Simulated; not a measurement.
System: interstitial H in monoclinic ZrO2 with all lengths changed by +1 % (charge state +1). Method: PBE, PAW (plane waves to 420 eV).

The input:

Input:
```yaml
crystal:
  lattice:
    - [10.48246202, 0.0, 0.0]
    - [0.0, 10.58837859, 0.0]
    - [-1.82515339, 0.0, 10.7108585]
  atoms:
    - { symbol: Zr, position: [0.1507969, 0.2340011, 0.3466947] }
    - { symbol: Zr, position: [0.1384768, 0.2297059, 0.8539807] }
    - { symbol: Zr, position: [0.1386094, 0.7292832, 0.3539204] }
    - { symbol: Zr, position: [0.1385449, 0.7292544, 0.8544726] }
    - { symbol: Zr, position: [0.6380795, 0.2285967, 0.3544738] }
    - { symbol: Zr, position: [0.6380462, 0.2298378, 0.8551149] }
    - { symbol: Zr, position: [0.6366953, 0.7249588, 0.3529122] }
    - { symbol: Zr, position: [0.6382641, 0.7295064, 0.8541742] }
    - { symbol: Zr, position: [0.3657969, 0.2716431, 0.1436113] }
    - { symbol: Zr, position: [0.362139, 0.2723842, 0.6460813] }
    - { symbol: Zr, position: [0.3627579, 0.7715138, 0.145985] }
    - { symbol: Zr, position: [0.3632058, 0.7712772, 0.646455] }
    - { symbol: Zr, position: [0.864046, 0.2705358, 0.1467608] }
    - { symbol: Zr, position: [0.8608249, 0.2728479, 0.6547548] }
    - { symbol: Zr, position: [0.8628742, 0.7706555, 0.1444597] }
    - { symbol: Zr, position: [0.8624365, 0.7704337, 0.6471971] }
    - { symbol: Zr, position: [0.3644516, 0.4806586, 0.396392] }
    - { symbol: Zr, position: [0.3630263, 0.4798769, 0.8956081] }
    - { symbol: Zr, position: [0.3630607, 0.9774819, 0.3960667] }
    - { symbol: Zr, position: [0.3630755, 0.979493, 0.8967373] }
    - { symbol: Zr, position: [0.8634128, 0.4781508, 0.3969903] }
    - { symbol: Zr, position: [0.8627693, 0.4790485, 0.8969547] }
    - { symbol: Zr, position: [0.8467798, 0.9594049, 0.399039] }
    - { symbol: Zr, position: [0.862825, 0.9794643, 0.8959845] }
    - { symbol: Zr, position: [0.1386602, 0.0210326, 0.1029848] }
    - { symbol: Zr, position: [0.1356474, 0.0157199, 0.6150382] }
    - { symbol: Zr, position: [0.1386218, 0.5226823, 0.1030895] }
    - { symbol: Zr, position: [0.1380438, 0.5225007, 0.6041947] }
    - { symbol: Zr, position: [0.6387514, 0.0210805, 0.1035054] }
    - { symbol: Zr, position: [0.6368628, 0.0227886, 0.6055545] }
    - { symbol: Zr, position: [0.6397373, 0.5205366, 0.1039474] }
    - { symbol: Zr, position: [0.6393461, 0.5210095, 0.6055575] }
    - { symbol: O, position: [0.0181247, 0.0972461, 0.4231112] }
    - { symbol: O, position: [0.033679, 0.086905, 0.9251673] }
    - { symbol: O, position: [0.0331727, 0.5868996, 0.4251477] }
    - { symbol: O, position: [0.0332831, 0.5872181, 0.9258492] }
    - { symbol: O, position: [0.5325671, 0.0868071, 0.4257665] }
    - { symbol: O, position: [0.5340046, 0.0865139, 0.9254455] }
    - { symbol: O, position: [0.5339693, 0.5855481, 0.4261671] }
    - { symbol: O, position: [0.5342998, 0.5863474, 0.9250264] }
    - { symbol: O, position: [0.4691658, 0.4135593, 0.0742644] }
    - { symbol: O, position: [0.4679342, 0.4142598, 0.575748] }
    - { symbol: O, position: [0.4681018, 0.9138881, 0.0753505] }
    - { symbol: O, position: [0.4654891, 0.9152462, 0.575195] }
    - { symbol: O, position: [0.9686329, 0.413668, 0.076613] }
    - { symbol: O, position: [0.9665494, 0.4209377, 0.5755312] }
    - { symbol: O, position: [0.9679199, 0.9139052, 0.0745723] }
    - { symbol: O, position: [0.9660877, 0.9139097, 0.5719919] }
    - { symbol: O, position: [0.4674418, 0.3362704, 0.3248575] }
    - { symbol: O, position: [0.466837, 0.336403, 0.8247137] }
    - { symbol: O, position: [0.4668686, 0.8352912, 0.3253012] }
    - { symbol: O, position: [0.4672424, 0.8365227, 0.8249734] }
    - { symbol: O, position: [0.9708085, 0.3346318, 0.3317] }
    - { symbol: O, position: [0.9676868, 0.3363654, 0.8255856] }
    - { symbol: O, position: [0.9676907, 0.839482, 0.3245286] }
    - { symbol: O, position: [0.9681923, 0.8373992, 0.8241276] }
    - { symbol: O, position: [0.0367906, 0.1646569, 0.176973] }
    - { symbol: O, position: [0.0326169, 0.1641841, 0.6706351] }
    - { symbol: O, position: [0.0336952, 0.6646895, 0.1756313] }
    - { symbol: O, position: [0.0333596, 0.6643357, 0.6753946] }
    - { symbol: O, position: [0.5352271, 0.1645006, 0.1748486] }
    - { symbol: O, position: [0.5315801, 0.1638716, 0.6753229] }
    - { symbol: O, position: [0.5326643, 0.6617954, 0.1755807] }
    - { symbol: O, position: [0.5339478, 0.6649415, 0.6746074] }
    - { symbol: O, position: [0.2276762, 0.3745082, 0.4875223] }
    - { symbol: O, position: [0.2271842, 0.3726204, 0.9885487] }
    - { symbol: O, position: [0.2230407, 0.8749421, 0.4881731] }
    - { symbol: O, position: [0.2269912, 0.8721919, 0.9887372] }
    - { symbol: O, position: [0.7267432, 0.3713621, 0.489737] }
    - { symbol: O, position: [0.7273109, 0.3722387, 0.9893821] }
    - { symbol: O, position: [0.721949, 0.8694493, 0.4883932] }
    - { symbol: O, position: [0.726976, 0.8722839, 0.9885303] }
    - { symbol: O, position: [0.2752534, 0.1285747, 0.0106788] }
    - { symbol: O, position: [0.2669978, 0.1289809, 0.5079947] }
    - { symbol: O, position: [0.2748262, 0.6284215, 0.0113366] }
    - { symbol: O, position: [0.2747296, 0.6300092, 0.5111611] }
    - { symbol: O, position: [0.7756337, 0.1287357, 0.012593] }
    - { symbol: O, position: [0.7857667, 0.1356394, 0.5152218] }
    - { symbol: O, position: [0.7751494, 0.6283734, 0.0114184] }
    - { symbol: O, position: [0.7752204, 0.6270531, 0.5116211] }
    - { symbol: O, position: [0.2781966, 0.1216287, 0.2598609] }
    - { symbol: O, position: [0.2737361, 0.1219641, 0.7603462] }
    - { symbol: O, position: [0.2742666, 0.6223287, 0.261581] }
    - { symbol: O, position: [0.2743865, 0.622997, 0.7612387] }
    - { symbol: O, position: [0.7701561, 0.1167571, 0.260239] }
    - { symbol: O, position: [0.7732405, 0.1230012, 0.7618974] }
    - { symbol: O, position: [0.7749537, 0.6204565, 0.2613413] }
    - { symbol: O, position: [0.7750457, 0.622359, 0.7619049] }
    - { symbol: O, position: [0.2280384, 0.3788877, 0.2383454] }
    - { symbol: O, position: [0.2261229, 0.3786804, 0.7378289] }
    - { symbol: O, position: [0.2262639, 0.8787404, 0.2388413] }
    - { symbol: O, position: [0.2255473, 0.8794911, 0.7388221] }
    - { symbol: O, position: [0.7288463, 0.3765836, 0.2395322] }
    - { symbol: O, position: [0.7264239, 0.3789475, 0.7399824] }
    - { symbol: O, position: [0.7246394, 0.8750395, 0.2382494] }
    - { symbol: O, position: [0.7266769, 0.8791569, 0.7383566] }
    - { symbol: H, position: [0.9631704, 0.1769206, 0.4355037] }
  symmetry: { detect: false }
basis:
  ecutwfc: 420
  ecutrho_ratio: 4
  xc_grid: 2
kpoints:
  mp_grid: { grid: [1, 1, 1] }
hamiltonian:
  xc: pbe
  dispersion: none
  pseudopotentials: { kind: paw }
total_charge: 1
scf:
  occupations: { method: fermi_dirac, width: 0.01 }
  n_extra_bands: 27
  lower_state_search: "off"
relax:
  f_tol: 0.025
  max_steps: 70
  adjacent_minimum: "off"
  escape_saddle: false
output:
  forces: true
```

Output (shortened: later set-up and iteration lines, positions, band rows cut):

```
Relaxation: its limit of steps is 70 (relax.max_steps)
WARN dft: RAYON_NUM_THREADS=4 ignored (pool sized by the plan → 4); use --threads N
Pseudopotentials: kind: paw
Pseudopotential: Zr, paw, valence charge 12
Pseudopotential: O, paw, valence charge 6
Pseudopotential: H, paw, valence charge 1
Functional definition: PBE
Crystal: 97 atoms, lattice volume = 1188.823 Å³
Basis set: ecut = 420 eV, 23259 PW (Γ), exchange–correlation on 144×144×150 points (8 copies of the dense FFT grid, shifted against one another)
Bands: 411, of which v1, the nominal top of the filled ones, is band 384 counted from 1 (383 counted from 0)
Symmetry: 1 space group operations
k-points: 1
Initial density: superposition of atomic densities (neutral atoms scaled as one to the charged cell's electrons …
Initial wavefunctions: pseudopotential atomic-orbital guess
Eigensolver: davidson (1 slots, one band per worker (no LLC map))
Functional: x = pbe(κ = 0.804, μ = 0.2195149727645171), c = pbe(β = 0.06672455060314922)
SCF iter   1: F=—  HF=-170394.924107 eV  |F-HF|=—  |Δ(HF+E_count)|=         —  Δρ=3.79e-3  dr2=8.24e-2  ethr=1.77e-3  ⟨swp⟩=5.0  Hψ=1608  notcnv=0
all-band conjugate gradients solve this SCF's bands
preconditioner: auto → Resta (q_TF=auto, 2.537 Å⁻¹)
SCF iter   2: F=—  HF=-170394.913771 eV  |F-HF|=—  |Δ(HF+E_count)|=   1.03e-2  Δρ=1.84e-3  dr2=1.86e-2  ethr=1.07e-5  ⟨swp⟩=3.0  Hψ=907  notcnv=0  defer=21
SCF iter   3: F=—  HF=-170394.918044 eV  |F-HF|=—  |Δ(HF+E_count)|=   4.27e-3  Δρ=8.18e-4  dr2=4.91e-3  ethr=2.42e-6  ⟨swp⟩=3.0  Hψ=780  notcnv=0  defer=21
SCF iter   4: F=—  HF=-170394.919896 eV  |F-HF|=—  |Δ(HF+E_count)|=   1.85e-3  Δρ=1.51e-4  dr2=2.16e-4  ethr=6.39e-7  ⟨swp⟩=2.0  Hψ=621  notcnv=0  defer=21
SCF iter   5: F=—  HF=-170394.920016 eV  |F-HF|=—  |Δ(HF+E_count)|=   1.20e-4  Δρ=7.95e-5  dr2=6.68e-5  ethr=2.82e-8  ⟨swp⟩=2.0  Hψ=646  notcnv=0  defer=21
SCF iter   6: F=-170394.920015 eV  HF=-170394.920015 eV  |F-HF|=1.43e-7  |Δ(HF+E_count)|=   9.79e-7  Δρ=3.05e-5  dr2=1.14e-5  ethr=2.03e-9  ⟨swp⟩=3.0  Hψ=1451  notcnv=0
SCF 1 converged in 6 iterations: F = -170394.920015 eV  dr2 = 1.14e-5
relax step   1: F+E_penalty+E_count = -170394.92001514 eV  Δ(F+E_penalty+E_count) = +0.000e0 eV  max|allowed force component| = 2.420e0 eV/Å  Δτ_max = 0.0000 Å  (6 SCF iters, dr2 threshold 1.56e-5 eV, accepted)
density extrapolation: transplant  |δρ|_rms = 4.734e-2 e/Å³  SAD shift = 8.866e-2 e/Å³
SCF 2 converged in 6 iterations: F = -170395.201127 eV  dr2 = 3.26e-5
relax step   2: F+E_penalty+E_count = -170395.20112685 eV  Δ(F+E_penalty+E_count) = -2.811e-1 eV  max|allowed force component| = 1.090e0 eV/Å  Δτ_max = 0.1948 Å  (6 SCF iters, dr2 threshold 1.00e-4 eV, accepted)
density extrapolation: transplant  |δρ|_rms = 4.743e-2 e/Å³  SAD shift = 2.910e-2 e/Å³
SCF 3 converged in 5 iterations: F = -170395.450250 eV  dr2 = 3.52e-5
relax step   3: F+E_penalty+E_count = -170395.45025037 eV  Δ(F+E_penalty+E_count) = -2.491e-1 eV  max|allowed force component| = 7.834e-1 eV/Å  Δτ_max = 0.1732 Å  (5 SCF iters, dr2 threshold 7.42e-5 eV, accepted)
density extrapolation: transplant  |δρ|_rms = 4.742e-2 e/Å³  SAD shift = 1.131e-1 e/Å³
SCF 4 converged in 6 iterations: F = -170395.072215 eV  dr2 = 2.77e-5
relax step   4: F+E_penalty+E_count = -170395.07221481 eV  Δ(F+E_penalty+E_count) = +3.780e-1 eV  max|allowed force component| = 2.625e0 eV/Å  Δτ_max = 0.2000 Å  (6 SCF iters, dr2 threshold 1.00e-4 eV, rejected (line search))
density extrapolation: transplant  |δρ|_rms = 4.771e-2 e/Å³  SAD shift = 7.204e-2 e/Å³
SCF 5 converged in 9 iterations: F = -170395.610702 eV  dr2 = 3.14e-8
relax step   5: F+E_penalty+E_count = -170395.61070200 eV  Δ(F+E_penalty+E_count) = -1.605e-1 eV  max|allowed force component| = 1.146e-1 eV/Å  Δτ_max = 0.1000 Å  (9 SCF iters, accepted)
density extrapolation: transplant  |δρ|_rms = 4.752e-2 e/Å³  SAD shift = 2.974e-2 e/Å³
SCF 6 converged in 7 iterations: F = -170395.624690 eV  dr2 = 1.56e-7
relax step   6: F+E_penalty+E_count = -170395.62468984 eV  Δ(F+E_penalty+E_count) = -1.399e-2 eV  max|allowed force component| = 7.275e-2 eV/Å  Δτ_max = 0.0787 Å  (7 SCF iters, dr2 threshold 8.20e-7 eV, accepted)
density extrapolation: transplant  |δρ|_rms = 4.757e-2 e/Å³  SAD shift = 3.402e-3 e/Å³
SCF 7 converged in 7 iterations: F = -170395.626288 eV  dr2 = 1.10e-8
relax step   7: F+E_penalty+E_count = -170395.62628761 eV  Δ(F+E_penalty+E_count) = -1.598e-3 eV  max|allowed force component| = 3.517e-2 eV/Å  Δτ_max = 0.0229 Å  (7 SCF iters, accepted)
density extrapolation: transplant  |δρ|_rms = 4.758e-2 e/Å³  SAD shift = 1.979e-3 e/Å³
SCF 8 converged in 6 iterations: F = -170395.626679 eV  dr2 = 3.58e-8
relax step   8: F+E_penalty+E_count = -170395.62667877 eV  Δ(F+E_penalty+E_count) = -3.912e-4 eV  max|allowed force component| = 1.156e-2 eV/Å  Δτ_max = 0.0146 Å  (6 SCF iters, accepted)
SCF converged after 6 iterations
Free energy (F): -170395.626679 eV
Harris-Foulkes:  -170395.626679 eV  (|F-HF|=1.24e-8)
Internal energy: -170395.626679 eV  (E = F + TS)
E sigma→0 (E₀):  -170395.626679 eV
Fermi energy:    11.516147 eV
--- Per-component energies (eV) ---
  E_band       = -3516.527217
  E_kinetic    = 21882.119067
  E_local      = -42147.108061  (includes V_loc(G=0)·N_el)
  E_nonlocal   = 5481.704671
  E_hartree    = 14126.797614
  E_xc         = -9944.719665
  E_vxc        = -12197.547482  (∫ρ·V_xc dr)
  E_paw        = -104594.741962  (= ΣΔE_a)
  E_vpaw       = -4789.450074  (= ΣTr[D̂ρ^β])
  E_aug_tail   = 0.156836  (compensation charges beyond the density's cutoff)
  E_ewald      = -55199.835178
  E_smearing   = -0.000000  (= −TS)
  E_closure    = -0.000000  (closes the sum)
  E_deformation_potential = 19.241740  (in the stress; not in F)
  Σ components = -170395.626679   (vs F -170395.626679, Δ=0.00e0)
  [band-id]    e_kinetic+e_local+e_nonlocal+2·e_hartree+e_vxc+e_vpaw+e_augmentation_tail = -3516.529817   (vs E_band -3516.527217, Δ=-2.60e-3)
--- Forces (eV/Å), atoms counted from 1 ---
  atom   1  Zr    -0.00652951     0.00491430    -0.00376610
  atom   2  Zr    -0.00040601     0.00272114    -0.00189475
  atom   3  Zr    -0.00263267    -0.00377324     0.00095079
  atom   4  Zr    -0.00021679     0.00068253    -0.00126039
  atom   5  Zr    -0.00144857    -0.00030842     0.00018858
  atom   6  Zr    -0.00270551     0.00201521     0.00328530
  atom   7  Zr     0.00003780    -0.00364713    -0.00295729
  atom   8  Zr    -0.00102150    -0.00253146    -0.00218296
  atom   9  Zr     0.00379748     0.00173599     0.00145930
  atom  10  Zr    -0.00229168     0.00091909    -0.00605812
  atom  11  Zr    -0.00092154     0.00199853    -0.00151618
  atom  12  Zr     0.00148985    -0.00355049    -0.00154971
  atom  13  Zr    -0.00232017     0.00384262    -0.00377667
  atom  14  Zr    -0.00401583     0.00423701    -0.00153014
  atom  15  Zr     0.00538994    -0.00086072     0.00281896
  atom  16  Zr     0.00681936    -0.00378847     0.00289920
  atom  17  Zr    -0.00073593    -0.00457156     0.00438320
  atom  18  Zr     0.00228176    -0.00139207    -0.00079415
  atom  19  Zr    -0.00365614     0.00208276     0.00230764
  atom  20  Zr     0.00182031    -0.00254550     0.00631781
  atom  21  Zr     0.00793207    -0.00457390     0.00184806
  atom  22  Zr    -0.00151630    -0.00023468     0.00280495
  atom  23  Zr     0.01128618     0.00206977     0.00409761
  atom  24  Zr     0.00267289    -0.00046685     0.00181930
  atom  25  Zr    -0.00055625     0.00198815     0.00040027
  atom  26  Zr    -0.00315880    -0.00155877    -0.00088825
  atom  27  Zr     0.00074344     0.00116844    -0.00075682
  atom  28  Zr    -0.00112502    -0.00129992    -0.00422863
  atom  29  Zr    -0.00217445     0.00400166     0.00071752
  atom  30  Zr    -0.00542060    -0.00267193     0.00068860
  atom  31  Zr    -0.00342185     0.00008832    -0.00027188
  atom  32  Zr    -0.00495794     0.00204446    -0.00363319
  atom  33  O     -0.00862930     0.00451107    -0.00849511
  atom  34  O     -0.00011693     0.00123872    -0.00147608
  atom  35  O      0.00037725     0.00353819    -0.00282460
  atom  36  O     -0.00163785    -0.00099759     0.00072304
  atom  37  O      0.00649051     0.00133844     0.00111139
  atom  38  O     -0.00107879     0.00073779    -0.00045681
  atom  39  O     -0.00305038    -0.00209930     0.00175960
  atom  40  O     -0.00032831     0.00010750     0.00004843
  atom  41  O      0.00023273     0.00012417    -0.00026514
  atom  42  O      0.00336328     0.00142094     0.00048677
  atom  43  O     -0.00100693    -0.00079016    -0.00053502
  atom  44  O      0.00090639     0.00095473     0.00042552
  atom  45  O      0.00114735    -0.00271703     0.00356262
  atom  46  O      0.00046066    -0.00027710     0.00256478
  atom  47  O      0.00110820    -0.00143651    -0.00039834
  atom  48  O     -0.00312765    -0.00347470     0.00291178
  atom  49  O     -0.00195619     0.00222667    -0.00011430
  atom  50  O     -0.00119757     0.00155359     0.00003428
  atom  51  O      0.00095260     0.00110091     0.00104175
  atom  52  O      0.00069073    -0.00023825    -0.00063909
  atom  53  O      0.00080549     0.00435354    -0.00017371
  atom  54  O     -0.00090279    -0.00192355    -0.00195594
  atom  55  O     -0.00086169     0.00177943    -0.00136321
  atom  56  O      0.00194391     0.00204013     0.00025373
  atom  57  O      0.00091628    -0.00237703     0.00394404
  atom  58  O      0.00427947    -0.00251133    -0.00137696
  atom  59  O     -0.00018589    -0.00001209     0.00098627
  atom  60  O      0.00090890     0.00162997     0.00102725
  atom  61  O     -0.00025295    -0.00156998    -0.00130215
  atom  62  O      0.00092436     0.00100434     0.00088862
  atom  63  O      0.00107228    -0.00251221    -0.00147194
  atom  64  O     -0.00025281    -0.00002787    -0.00050568
  atom  65  O     -0.00051048     0.00274978     0.00149475
  atom  66  O     -0.00034261     0.00024103     0.00110119
  atom  67  O     -0.00168679     0.00118914     0.00324160
  atom  68  O      0.00056918    -0.00067632    -0.00164377
  atom  69  O     -0.00323003     0.00260915     0.00041624
  atom  70  O      0.00328643    -0.00218370    -0.00071274
  atom  71  O      0.00212850     0.00893594    -0.00284714
  atom  72  O     -0.00040466     0.00064672     0.00107724
  atom  73  O      0.00037125     0.00035261    -0.00183358
  atom  74  O      0.00747751    -0.00156904     0.00341383
  atom  75  O      0.00009101    -0.00034027     0.00002324
  atom  76  O      0.00132828     0.00157158    -0.00090635
  atom  77  O      0.00079459    -0.00142219    -0.00202035
  atom  78  O     -0.00116377    -0.00411601    -0.00494893
  atom  79  O      0.00157382     0.00144775    -0.00263914
  atom  80  O     -0.00028377     0.00439360     0.00096725
  atom  81  O      0.00099395    -0.00040882    -0.00394857
  atom  82  O     -0.00143700    -0.00142933     0.00017536
  atom  83  O      0.00064328     0.00187021    -0.00147622
  atom  84  O      0.00049554     0.00058569    -0.00120154
  atom  85  O     -0.00830631     0.00198909    -0.00192046
  atom  86  O     -0.00089928    -0.00008856     0.00161675
  atom  87  O      0.00080204     0.00134271    -0.00201453
  atom  88  O      0.00152864     0.00018088    -0.00076248
  atom  89  O     -0.00121049    -0.00240059     0.00009665
  atom  90  O     -0.00070314    -0.00010822     0.00266513
  atom  91  O      0.00110719     0.00077605     0.00192879
  atom  92  O     -0.00226753    -0.00018519     0.00010787
  atom  93  O      0.00145199    -0.00184742     0.00098537
  atom  94  O      0.00112907    -0.00444982    -0.00090108
  atom  95  O     -0.00358454    -0.00314033     0.00510445
  atom  96  O     -0.00121528    -0.00043735     0.00090162
  atom  97  H      0.00646502    -0.01156367     0.00609041
  max |Σ_I F_I| component: 5.46e-5 eV/Å
--- Band table ---
  band table: none
--- Relaxed structure (8 steps of the walk, 7 accepted, 0 SCFs on fresh bases) ---
  F+E_penalty+E_count = -170395.62667877 eV   max|allowed force component| = 1.156e-2 eV/Å
```
